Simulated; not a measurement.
Given:

```xyz
20
Lattice="5.1390 0.0000 0.0000 0.0000 5.9340 4.5883 0.0000 -2.9670 4.5883" Properties=species:S:1:pos:R:3 pbc="T T T"
O      0.0423     2.9581     5.2253
Li     2.5408    -1.4715     5.1567
Li     0.0337    -0.0205     2.8182
Li     2.5388     1.5095     7.3808
Ta    -0.0053     2.9563     8.9980
Ta     2.5797     1.4935     4.4348
Ta    -0.0304    -0.0459     6.7652
Ta     2.5975     4.4923     6.7779
O      4.4783     4.4504     3.3855
O      1.9162    -0.0484     3.4876
O      1.6155     2.7839     3.4115
O      4.1403    -1.6194     3.4632
O      4.2006     1.6184     3.4061
O      1.6381     3.1912     8.0571
O      1.0896     1.1997     5.7854
O      3.5676    -0.1708     1.1471
O      0.6205     1.4416     1.1498
O      3.0735     2.9113     5.7891
O      3.5302     0.2105     5.7278
O      0.9447     4.7968     5.8061
```

Spin-polarised, with starting moments of sign O+ Li0 Li0 Li0 Ta0 Ta0 Ta0 Ta0 O+ O0 O+ O0 O+ O0 O+ O0 O0 O+ O0 O+.

Level of theory: PBEsol (plane waves to 420 eV, PAW, without spin-orbit coupling), earlier PAW set. k-mesh 5×4×5 (Γ-centred); smearing 0.01 eV (Fermi–Dirac).

Q: Predict the pressure.

A: 3.0 GPa.

Q: What is the computed gap of the supercell?

A: 0.96 eV.

The moment comes from the defect; pristine LiTaO3 is non-magnetic. The antisite O stays unbonded, 2.12 Å from its nearest O neighbours and with a moment of about 1.8 μB. This is the state reached from the undisplaced Li site; one with a short O–O bond (peroxide-like) wasn't tried and may lie lower, with another gap, moment and pressure. The cell is small, so the values are those of an ordered compound at a high defect concentration; dilute-limit values will differ. The atoms were relaxed with the lattice held at that of the relaxed host. Spin-orbit coupling, missing from the scalar runs, can matter with Ta. A gap here joins edges of opposite spin (a spin-flip gap). The cell was made from LiTaO3 (space group R3c, No. 161) by this change: O on a Li site (antisite). The defect cell is spin-polarised and ends with 3.0 μB.

The program is an electronic-structure code.
